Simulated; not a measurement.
# BaSnO3, point defects

The reference is a 15-atom supercell of BaSnO3 in the cubic perovskite structure (space group Pm-3m, No. 221) at its relaxed geometry.

```
BaSnO3
1.0
    4.13130    -4.13130    -4.13130
    0.00000     4.13130    -4.13130
    4.13130     0.00000     4.13130
Ba Sn O
3 3 9
Direct
  0.00000   0.00000   0.00000
  0.66667   0.66667   0.33333
  0.33333   0.33333   0.66667
  0.83333   0.33333   0.66667
  0.50000   0.00000   0.00000
  0.16667   0.66667   0.33333
  0.66667   0.16667   0.33333
  0.33333   0.83333   0.66667
  0.00000   0.50000   0.00000
  0.00000   0.50000   0.50000
  0.66667   0.16667   0.83333
  0.33333   0.83333   0.16667
  0.00000   0.00000   0.50000
  0.66667   0.66667   0.83333
  0.33333   0.33333   0.16667
```

One neutral defect a cell, atoms relaxed at fixed cell.

Computed with r2SCAN (PAW, without spin-orbit coupling).

```csv
variant,pressure,largest displacement of a host atom from its site in the perfect cell
perfect supercell,0.0 GPa,–
"Ba vacancy, symmetric start",-2.3 GPa,0.09 Å
O on a Ba site (antisite),-1.8 GPa,0.12 Å
"O on a Sn site (antisite), symmetric start",1.7 GPa,0.12 Å
```

Other magnetic orders, which the real material may have, were not ruled out. The cell is small, so the values are those of an ordered compound at a high defect concentration; dilute-limit values will differ. A case with no gap was solved on a k-mesh chosen for an insulator, which is coarse for it. Defects with a symmetric start kept the site's symmetry and may sit on a saddle; the others started slightly shaken. Starting moments died away, wholly or in part, for O on a Sn site (antisite); another magnetic solution may exist.
